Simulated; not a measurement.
Base system: CdTe in the rock salt structure (space group Fm-3m, No. 225; a = 6.0005 Å; relaxed with 0.1 eV smearing). Axes: x, y, z lie along the cube axes.

All numbers come from PBEsol (plane waves to 420 eV, PAW, without spin-orbit coupling).

Before the change:

| Property | Value |
|---|---|
| Shortest interatomic distance | 5.670 bohr |

Perturbation: compressive biaxial strain of 0.86 % in the plane normal to [111], as in epitaxy on a mismatched substrate; the out-of-plane cell vector and the atoms relax.

Task: Predict the new shortest interatomic distance and ratio −ε⊥/ε∥.

Result: The shortest interatomic distance decreases by 0.014 bohr to 5.656 bohr; the ratio −ε⊥/ε∥ comes out as 1.14.

No phonon test of stability was made. All final runs are without spin polarisation. This is not the structure that CdTe has at room temperature and ambient pressure.

The program is a first-principles code.
